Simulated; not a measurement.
Rutile MgH₂ was calculated with PBEsol (PAW).

Total energies, extrapolated to zero smearing (they compare only within this program, potentials and cutoff; free atoms with spin allowed, lowest state found):

| system | energy (eV/atom) |
|---|---|
| rutile MgH₂, relaxed | -647.9655 |
| free Mg atom | -1910.3388 |
| free H atom | -13.2985 |

### Question
Work out the cohesive energy per atom.

### Answer
E_coh = [1 × (-1910.3388) + 2 × (-13.2985)]/3 − (-647.9655) = 2.32 eV/atom. The reference value is 2.26 ± 0.003 eV/atom (measured, 0 K, zero-point energy not removed; as tabulated in Pozzo and Alfè (2008), arXiv:0801.2865), a difference of +0.06 eV/atom. The calculated value is static, without zero-point energy, which in so light a hydride lowers the cohesive energy by more than this difference. So the difference doesn't show that PBEsol overbinds.

The PAW data were made under PBE.

The program is an electronic-structure code.
